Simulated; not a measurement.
## What non-magnetic does to CoGe

Consider CoGe (space group C2/m, No. 12; a = 11.516 Å, b = 3.714 Å, c = 4.864 Å, α = γ = 90.00°, β = 99.58°; non-magnetic; a cell from a computed database, its experimental status unchecked).

This cell was first relaxed from starting moments, but its final run is already without spin polarisation. Here the non-magnetic state is imposed from the start and the cell is relaxed again, so this is a check of the same state, not a comparison with a magnetic one.

Level of theory: PBEsol, spin-orbit coupling left out. Γ-centred 10×10×8 mesh, Fermi–Dirac width 0.05 eV.

The volume per atom is still 12.82 Å³ and the space group (of the atoms, moments ignored) is still C2/m (No. 12). The shortest interatomic distance remains 2.346 Å and the energy stays essentially unchanged (to 0.01 eV). The band gap is still zero.

Final structure:

```
CELL_PARAMETERS angstrom
      5.75867    -1.85710     0.00000
      5.75867     1.85710     0.00000
     -0.80932     0.00000     4.79622
ATOMIC_POSITIONS crystal
  Co 0.00000 0.00000 0.00000
  Co 0.00000 0.00000 0.50000
  Co 0.80270 0.80270 0.67297
  Co 0.19730 0.19730 0.32703
  Ge 0.81660 0.81660 0.18093
  Ge 0.18340 0.18340 0.81907
  Ge 0.56957 0.56957 0.28152
  Ge 0.43043 0.43043 0.71848
```

Stability against distortions was not tested. Starting moments died away, wholly or in part, for the base; another magnetic solution may exist. The final runs are not spin-polarised.
